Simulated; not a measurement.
Band offset of CsPbBr3/CsSnBr3 (001) on CsSnBr3 by the potential line-up, from a (001) superlattice of 4 unit cells of CsPbBr3 and 4 of CsSnBr3 (both in the cubic perovskite type), in-plane lattice that of CsSnBr3; the last plane of CsSnBr3 is replaced by that of CsPbBr3, so both interfaces are alike; the cell holds Cs8Br24Pb5Sn3 (CsPbBr3 and CsSnBr3 held in this type, which need not be the stable form; untilted and non-polar, as the cell's symmetry holds it, where a distortion can lie lower). Offsets are the edge of CsSnBr3 less that of CsPbBr3.

Methods: PBE (plane waves to 420 eV, PAW); HSE06 (plane waves to 420 eV, PAW). Geometries and values that name no level are of the first. Scalar-relativistic, without spin–orbit coupling; it would lower the conduction edge of CsPbBr3 (Pb 6p) strongly, and far more than that of CsSnBr3 (Sn 5p), so the conduction offset without it can have the wrong sign. Its k-point mesh 5×5×1, Fermi–Dirac width 0.01 eV. HSE06 ran on meshes of its own (4×4×3, 4×4×4); its edges and gaps are taken over the mesh and over extra points off it, mostly where PBE has its edges.

```tsv
quantity (eV)	CsPbBr3	CsSnBr3
valence edge over the bulk's mean potential (HSE06)	0.580	1.093
conduction edge over the same (HSE06)	2.717	2.187
```

In the superlattice the mean electrostatic potential energy in CsSnBr3 lies +0.378 eV against that in CsPbBr3 (PBE).

Q: Work out the offsets.

A: Valence: 1.093 − (0.580) + (+0.378) = +0.89 eV. Conduction: 2.187 − (2.717) + (+0.378) = -0.15 eV.
